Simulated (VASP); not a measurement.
## Pt: energy against volume

Pt (fcc, Fm-3m, 15.316 Å³/atom and stress up to 0.20 GPa in the relaxed cell, cube axes along x, y and z) under an equal strain ε along all three axes. r2SCAN in VASP (plane waves, PAW), 480 eV, 20×20×20 Γ-centred mesh, Methfessel-Paxton smearing 0.10 eV.

Here V stands for volume and E for E less E0.

```csv
volume (Å³/atom),E less E0 (meV/atom),pressure (GPa)
14.416,53.08,19.82
14.637,29.46,14.28
14.861,13.04,9.18
15.088,3.37,4.50
15.316,0.00,0.20
15.547,2.54,-3.75
15.780,10.60,-7.35
16.016,23.81,-10.64
16.254,41.81,-13.62
16.736,?,?
```

Fit E of the 9 rows that show it with the third-order Birch-Murnaghan form, a cubic in V^(-2/3). With u = V^(-2/3) - 0.162, the rows have u = 0.006825, 0.005121, 0.003438, 0.001774, 0.000145, -0.001465, -0.003049, -0.004615, -0.006155. Least squares gives E = -0.003 - 116.20·u + 1118706·u² + 5522009·u³. Residuals (row less fit): 0.011, -0.021, -0.005, 0.028, -0.004, -0.011, 0.005, -0.007, 0.004; standard error 0.018 (degrees of freedom: 5). Its minimum lies at u = 0.000052, so V0 = (0.162052)^(-3/2) = 15.33. There d²E/du² = 2239000 and d³E/du³ = 3.313e7, so B0 = (4/9) × 15.33^(-7/3) × 2239000 × 0.160218 = 273 GPa (the last factor turns the table's units into GPa).

### Question
Estimate the missing E (V = 16.736); what did the run itself give?

### Answer
u = -0.009162, so E = -0.003 - 116.20 × (-0.009162) + 1118706 × (-0.009162)² + 5522009 × (-0.009162)³ = 90.721 meV/atom. The calculation gives 90.78 meV/atom, 0.059 meV/atom above the prediction (0.1 % of the range of E in the table). The row lies outside the fitted rows, so this is an extrapolation. From the scatter of the fitted rows alone, a prediction at this place has a standard error of 0.071 meV/atom, so the miss is 0.8 times that.

In a metal these values are sensitive to mesh and smearing; energies are taken to zero smearing, stresses follow the free energy. The runs aren't spin-polarised. Spin-orbit coupling is left out, which can shift these values for the heavy elements here. Other structures, which can take over under pressure, weren't tried. The same form fitted to the pressure column gives B0' = 5.5. Rows are the converged runs of the series near zero and its far end; series whose fitted rows scatter by over a few per cent of the range, as at a crossing or softening among them, aren't shown in this form.
